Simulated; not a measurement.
```
CELL_PARAMETERS angstrom
      3.33436     1.92510     6.30567
     -3.33436     1.92510     6.30567
      0.00000    -3.85019     6.30567
ATOMIC_POSITIONS crystal
  Mg 0.92164 0.72557 0.32856
  Mg 0.72557 0.32856 0.92164
  Mg 0.32856 0.92164 0.72557
  Mg 0.51985 0.51985 0.51985
  Mg 0.17498 0.17498 0.17498
  Mg 0.85975 0.85975 0.85975
  Se 0.11927 0.78747 0.47493
  Se 0.78747 0.47493 0.11927
  Se 0.47493 0.11927 0.78747
  O  0.62611 0.62611 0.62611
  Se 0.30633 0.30633 0.30633
  O  0.96475 0.96475 0.96475
```

No spin polarisation.

Method: PBEsol, PAW, 420 eV (no SOC). k-mesh 6×6×6 (Γ-centred); smearing 0.05 eV (Fermi–Dirac).

### Question
Predict the valence-band top at Γ, band gap and gap character.

### Answer
* **Valence-band top at Γ (three highest levels, from the VBM)**: 0.00, 0.00, -0.32 eV
* **Band gap**: 0.90 eV
* **Gap character (in this cell's own zone, which can be folded)**: direct at Γ

Each cell is one ordered arrangement of few atoms, which overstates ordering effects compared with a random alloy. Whether these cells are dynamically stable was not tested. The cell was made from MgO in the wurtzite structure (hypothetical here, as MgO is rocksalt in nature) by this change: x(Se) = 0.667, 12 atoms, R3.
